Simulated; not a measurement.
Cell and atoms of molten Si24O48Cu: The frame is taken from the liquid, at a set temperature of 3500 K (mean kinetic temperature of the stretch 3881 K), run with the CHGNet potential and a short-range wall. O atoms were pushed apart under 1.9 Å during the dynamics, to hinder bonds among them. The volume is set by the preparation, not predicted. It is a model cell: composition and starting density were chosen by hand, and all elements were melted together. Levels lie close to the Fermi energy in this frame, and no moments were tried. The stretch lasted under a few ps.

```
CELL_PARAMETERS angstrom
     10.32088     0.00000     0.00000
      0.00000    10.32088     0.00000
      0.00000     0.00000    10.32088
ATOMIC_POSITIONS crystal
  Si 0.03238 0.31016 0.17304
  Si 0.71599 0.60131 0.08857
  Si 0.04199 0.67019 0.77284
  Si 0.13153 0.09892 0.95827
  Si 0.53368 0.72180 0.92565
  Si 0.91542 0.00152 0.39177
  Si 0.80774 0.52246 0.31896
  Si 0.59440 0.25754 0.13165
  Si 0.76440 0.24928 0.33723
  Si 0.31634 0.47564 0.63889
  Si 0.98539 0.56335 0.01937
  Si 0.70030 0.34007 0.87086
  Si 0.58963 0.57506 0.64650
  Si 0.79175 0.83232 0.87113
  Si 0.42935 0.85940 0.53700
  Si 0.28997 0.14042 0.19284
  Si 0.94547 0.78337 0.15919
  Si 0.20160 0.01389 0.45207
  Si 0.03186 0.51914 0.50236
  Si 0.30441 0.76998 0.78279
  Si 0.29271 0.16421 0.72348
  Si 0.63708 0.02162 0.44919
  Si 0.74388 0.13727 0.92635
  Si 0.64697 0.74416 0.43047
  O  0.66592 0.61753 0.32286
  O  0.41903 0.09224 0.77744
  O  0.56403 0.62058 0.04789
  O  0.38575 0.86925 0.69347
  O  0.47280 0.48457 0.57707
  O  0.64510 0.37576 0.02568
  O  0.65985 0.17465 0.42448
  O  0.06533 0.57255 0.88816
  O  0.66543 0.31027 0.24722
  O  0.62924 0.19422 0.83829
  O  0.22659 0.09877 0.59088
  O  0.53386 0.67688 0.76387
  O  0.28165 0.32049 0.65749
  O  0.85672 0.24696 0.92046
  O  0.66000 0.89305 0.34969
  O  0.26884 0.84357 0.46275
  O  0.20962 0.06869 0.08604
  O  0.78808 0.73399 0.14757
  O  0.92732 0.85562 0.02086
  O  0.14472 0.78858 0.75543
  O  0.77745 0.94528 0.51762
  O  0.94595 0.87643 0.30886
  O  0.44108 0.18249 0.18269
  O  0.02713 0.66500 0.64070
  O  0.65666 0.49376 0.78622
  O  0.75822 0.50196 0.18420
  O  0.29487 0.59929 0.72920
  O  0.20290 0.29712 0.21354
  O  0.67308 0.11413 0.08874
  O  0.87253 0.14719 0.28707
  O  0.37685 0.77259 0.93189
  O  0.62130 0.84473 0.93214
  O  0.72051 0.66997 0.55967
  O  0.78084 0.99304 0.85733
  O  0.89018 0.73563 0.81087
  O  0.21921 0.51984 0.50233
  O  0.05512 0.03424 0.45394
  O  0.29041 0.08780 0.33733
  O  0.88857 0.37773 0.36140
  O  0.06969 0.98488 0.87507
  O  0.03787 0.67266 0.13666
  O  0.49539 0.72174 0.45535
  O  0.02501 0.46827 0.12198
  O  0.19292 0.19131 0.83011
  O  0.84325 0.56692 0.96505
  O  0.50297 0.00931 0.52962
  O  0.03671 0.16504 0.08457
  O  0.92680 0.58436 0.39839
  Cu 0.06400 0.97206 0.68730
```

Level of theory: PBE, scalar-relativistic without spin-orbit coupling (plane waves to 420 eV, PAW). Sampling: the zone centre alone; Fermi-Dirac width 0.1 eV; no spin polarisation, though the count of electrons is odd. One k-point is coarse where levels lie close to the Fermi energy, as here: forces can move by some tenths of an eV/Å on a denser mesh.

Problem. What static pressure (without the ions' kinetic part) does the frame have on this sampling and cutoff?

Solution. 0.13 GPa

Problem. Give the DFT forces beside those of the CHGNet potential, and the mean absolute difference of the components.

Solution. 
| atom | Fx | Fy | Fz | Fx CHGNet | Fy CHGNet | Fz CHGNet |
|---|---|---|---|---|---|---|
| Si1 | 4.68 | -1.81 | -1.85 | 4.09 | -1.86 | -1.77 |
| Si2 | 1.29 | 4.70 | -3.84 | 0.99 | 4.62 | -4.26 |
| Si3 | -0.62 | 2.88 | 12.14 | -0.89 | 2.48 | 12.59 |
| Si4 | -2.22 | 1.56 | -2.66 | -1.98 | 1.79 | -1.82 |
| Si5 | -3.80 | -1.27 | -1.84 | -2.99 | -1.13 | -1.83 |
| Si6 | -3.18 | -0.19 | -0.57 | -2.93 | 0.12 | -0.51 |
| Si7 | 0.29 | 1.70 | 5.06 | -0.08 | 1.57 | 5.24 |
| Si8 | -3.16 | -5.25 | -5.18 | -2.88 | -4.93 | -4.58 |
| Si9 | 4.73 | -0.33 | 1.84 | 4.39 | 0.03 | 1.58 |
| Si10 | -1.04 | -1.08 | -3.84 | -0.97 | -0.69 | -3.57 |
| Si11 | 0.50 | 3.91 | -0.79 | 0.40 | 3.73 | -0.05 |
| Si12 | -1.28 | 3.51 | -0.31 | -0.99 | 2.44 | -0.16 |
| Si13 | 0.84 | 0.31 | 2.62 | 0.99 | 0.18 | 2.90 |
| Si14 | 0.27 | 5.00 | 5.13 | 0.17 | 4.69 | 4.84 |
| Si15 | -4.14 | -0.20 | -0.60 | -3.30 | -0.46 | -1.07 |
| Si16 | -0.21 | 5.07 | 1.05 | -0.40 | 5.40 | 0.94 |
| Si17 | -5.87 | 5.63 | -0.03 | -5.71 | 4.98 | 0.66 |
| Si18 | 7.52 | -1.18 | 1.54 | 7.32 | -1.17 | 0.85 |
| Si19 | 3.17 | 1.63 | 2.45 | 3.05 | 2.31 | 2.47 |
| Si20 | -0.22 | -2.96 | 0.44 | -0.27 | -2.89 | 0.49 |
| Si21 | 3.68 | 0.95 | -2.74 | 2.87 | 1.24 | -3.39 |
| Si22 | 2.54 | -2.70 | 1.05 | 2.52 | -3.00 | 0.42 |
| Si23 | 0.62 | -7.37 | 2.66 | 0.14 | -6.02 | 2.26 |
| Si24 | 2.32 | -1.64 | -2.58 | 2.25 | -1.60 | -2.46 |
| O25 | 0.97 | 1.37 | 3.70 | 1.34 | 1.18 | 3.99 |
| O26 | -1.17 | 1.02 | -0.52 | -0.78 | 0.88 | -0.27 |
| O27 | 0.61 | 0.40 | -1.16 | 0.51 | 0.45 | -1.18 |
| O28 | 0.48 | -1.08 | -1.95 | 0.36 | -1.07 | -1.63 |
| O29 | 1.18 | 1.04 | 1.30 | 1.00 | 0.85 | 1.13 |
| O30 | -1.37 | -1.43 | -1.72 | -1.56 | -1.54 | -1.61 |
| O31 | -0.25 | -0.97 | 1.70 | -0.03 | -1.09 | 2.04 |
| O32 | 1.74 | -0.97 | -0.08 | 2.06 | -0.65 | -0.44 |
| O33 | -0.85 | 3.12 | 1.95 | -0.70 | 3.24 | 2.11 |
| O34 | 0.15 | 3.21 | -0.85 | 0.34 | 2.95 | -0.73 |
| O35 | -0.41 | -1.95 | -1.07 | -0.30 | -1.96 | -0.78 |
| O36 | 0.61 | 0.04 | -0.05 | 0.34 | 0.37 | 0.07 |
| O37 | 1.39 | 1.44 | 0.68 | 1.56 | 1.29 | 0.83 |
| O38 | -2.28 | 2.39 | -1.25 | -2.39 | 1.89 | -1.29 |
| O39 | -2.50 | -1.31 | -0.78 | -2.73 | -1.32 | -0.60 |
| O40 | 1.10 | 4.50 | 0.60 | 1.11 | 4.32 | 0.75 |
| O41 | 4.85 | -3.47 | 0.25 | 5.69 | -3.80 | -0.17 |
| O42 | -0.74 | -0.79 | 0.64 | -0.39 | -0.49 | 0.51 |
| O43 | -0.65 | 1.01 | -0.79 | -0.83 | 1.65 | -1.36 |
| O44 | 3.72 | 2.08 | 2.64 | 4.16 | 2.57 | 3.01 |
| O45 | 2.97 | 4.01 | -0.43 | 2.77 | 4.09 | 0.26 |
| O46 | 0.38 | -2.05 | -3.01 | 0.22 | -2.25 | -3.61 |
| O47 | 2.89 | 2.08 | -1.81 | 2.73 | 2.01 | -2.17 |
| O48 | -2.85 | -5.73 | -18.40 | -3.09 | -6.27 | -19.02 |
| O49 | 1.48 | -4.03 | -0.36 | 1.40 | -3.68 | -0.74 |
| O50 | 2.54 | -6.40 | -2.37 | 2.90 | -6.74 | -2.61 |
| O51 | 0.16 | 1.90 | 1.90 | 0.20 | 1.94 | 1.91 |
| O52 | -1.98 | -1.27 | -0.42 | -0.96 | -1.26 | -0.03 |
| O53 | 0.23 | 2.53 | -2.50 | 0.37 | 2.28 | -2.55 |
| O54 | 0.99 | -3.28 | 2.28 | 1.24 | -3.20 | 2.15 |
| O55 | -0.22 | -0.86 | -1.41 | -0.63 | -0.82 | -1.36 |
| O56 | 4.59 | -0.16 | -0.85 | 4.12 | -0.73 | -0.64 |
| O57 | -2.98 | -0.89 | 1.24 | -3.10 | -0.72 | 0.94 |
| O58 | 0.70 | 0.58 | -0.30 | 1.09 | 1.00 | -0.32 |
| O59 | -0.48 | 0.42 | -1.44 | -0.44 | 0.12 | -1.27 |
| O60 | -2.29 | -0.60 | 0.82 | -2.42 | -0.73 | 0.73 |
| O61 | -4.59 | 0.42 | 0.14 | -4.38 | 0.56 | 0.24 |
| O62 | -1.73 | -2.30 | 2.13 | -1.92 | -2.49 | 2.56 |
| O63 | -4.21 | -2.82 | -0.66 | -4.89 | -2.77 | -1.02 |
| O64 | -0.10 | 0.47 | -0.01 | -0.32 | 0.26 | -0.18 |
| O65 | 2.87 | -1.83 | -0.66 | 2.77 | -1.69 | -0.94 |
| O66 | -2.54 | 3.39 | 2.89 | -2.72 | 3.88 | 3.02 |
| O67 | 1.06 | -8.65 | 3.58 | 0.84 | -8.93 | 2.93 |
| O68 | -3.91 | 0.00 | 5.97 | -3.81 | -0.39 | 6.13 |
| O69 | -4.48 | -0.41 | 1.62 | -4.15 | -0.13 | 1.83 |
| O70 | -0.30 | -2.28 | -0.67 | -0.35 | -2.25 | -0.73 |
| O71 | -3.27 | 3.96 | -0.56 | -4.02 | 4.39 | -1.21 |
| O72 | 1.32 | 3.01 | 0.00 | 1.53 | 2.81 | 0.33 |
| Cu73 | 0.47 | 0.28 | 0.93 | 0.41 | 0.14 | 1.19 |
(forces in eV/Å)
Mean absolute difference 0.273 eV/Å against an r.m.s. DFT component of 2.94 eV/Å.
